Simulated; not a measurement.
**Hypothetical Fm-3m WGe2, thickness series**

Base system: WGe2 (space group Fm-3m, No. 225; a = 6.048 Å; a hypothetical phase, not in the database extracts checked). Axes: x, y, z lie along the cube axes.

Free-standing slabs (3 atom(s) a layer) normal to [111] with 15 Å of vacuum; in-plane cell held at bulk.

The values are results of PBEsol, no spin-orbit coupling, not measurements.

Computed cases, in order: 1 layer; 2 layers; 3 layers; 4 layers; 5 layers; 6 layers.

**Question.** Between which two neighbouring cases does the band gap open or close?

**Answer.** Between 1 layer (0.08 eV) and 2 layers (zero). The whole series: 1 layer: 0.08 eV; 2 layers: zero; 3 layers: zero; 4 layers: zero; 5 layers: zero; 6 layers: zero.

With W present, leaving out spin-orbit coupling can change the band edges. No phonon test of stability was made. All final runs are without spin polarisation. WGe2 has a high density of states at the Fermi level and may be magnetic at this level. The zero or small gap of WGe2 can change with the level of theory.
